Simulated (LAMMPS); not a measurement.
Surface tension of liquid Cu3Au over temperature.

Level of theory: classical MD, pair style eam, the elements' _u3.eam files (universal-3 set of Foiles, Baskes and Daw); code LAMMPS.

| T (K) | surface tension | excess energy |
|---|---|---|
| 1200 | 0.81 ± 0.03 N/m | 0.97 J/m² |
| 1380 | 0.72 ± 0.02 N/m | 0.96 J/m² |
| 1620 | 0.75 ± 0.02 N/m | 0.98 J/m² |

Errors shown are sampling errors alone. The rise from 1380 to 1620 K is not resolved beyond them, so the rows show no real minimum. This potential is known to give too low surface tensions for liquid metals such as copper and gold.
